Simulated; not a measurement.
Start from AlNi in the CsCl type structure (space group Pm-3m, No. 221; a = 2.893 Å; not spin-polarised; relaxed with 0.1 eV smearing). Axes: x, y, z lie along the cube axes.

All numbers come from PBE (PAW; 420 eV plane waves; no spin-orbit coupling), earlier PAW set.

Before the change:

Pressure: 0.0 GPa

Modification: strain tensor (xx, yy, zz, yz, xz, xy) = (−0.89, +0.33, −1.27, +0.46, +0.95, +2.24) %, atoms relaxed at fixed cell.

Problem. Predict the new energy relative to the base and pressure.

Solution. The energy goes up by 14 meV/atom; the pressure (mean of the normal stresses, compression positive) goes from zero to 3.5 GPa.

Whether these cells are dynamically stable was not tested. Seeded moments were not kept for the base. The final runs are not spin-polarised.
